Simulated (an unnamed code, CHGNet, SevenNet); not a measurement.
# Equilibrium volume per atom of Hf₂Si (I4/mcm, No. 140; start mp-9938) at several levels of theory

No measured value is used here.

| level (code) | value (Å³/atom) |
|---|---|
| CHGNet 0.3.0 (CHGNet) | (withheld) |
| SevenNet-0 (SevenNet) | 18.77 |
| SevenNet-l3i5 (SevenNet) | 18.73 |
| LDA (unnamed code) | 17.69 |
| PBE (unnamed code) | 18.76 |
| PBEsol (unnamed code) | 18.17 |
| PBE-D3(BJ) (unnamed code) | 18.21 |
| PBE-D4 (unnamed code) | (withheld) |

Task: Complete the blanks.

Result: 
- CHGNet 0.3.0 (CHGNet), value (Å³/atom): 18.83
- PBE-D4 (unnamed code), value (Å³/atom): 18.45

Density-functional levels without +SOC have no spin–orbit coupling. CHGNet 0.3.0, SevenNet-0, SevenNet-l3i5, LDA, PBE, PBEsol, PBE-D3(BJ), PBE-D4: the relaxation could not lower the start's symmetry, so the cell can be a saddle point above a distorted one. The unnamed code's density-functional and Hartree–Fock values are scalar-relativistic unless marked +SOC, with PAW data made under PBE.

Machine-learned potentials (CHGNet 0.3.0, SevenNet-0, SevenNet-l3i5) are trained on DFT data, which may include these solids.

A start named mp-… is a Materials Project structure, which can be a computed phase never made.
